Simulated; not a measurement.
**MoTe₂ (model structure, started from the CdI2 type, P-3m1, No. 164, 3 atoms in the cell): properties by level of theory**

| level (code) | lattice parameter a (Å) | lattice parameter c (Å) |
|---|---|---|
| PBE | ___ | 7.878 |
| PBEsol | 3.450 | 7.290 |
| PBE-D3(BJ) | 3.472 | ___ |

### Question
Some entries are withheld; supply them.

### Answer

- PBE, lattice parameter a (Å): 3.510
- PBE-D3(BJ), lattice parameter c (Å): 6.988

Caveats: a distance lies near a switch of the dispersion term, which can move the cell (PBE-D3(BJ)). The program's density-functional and Hartree–Fock values are scalar-relativistic unless marked +SOC, with PAW data made under PBE.

Static lattice: no zero-point or thermal effects.

A model structure was made by putting elements into a prototype or built by hand; it is no filed structure, need not be a known phase, and can be a saddle point held by its symmetry.
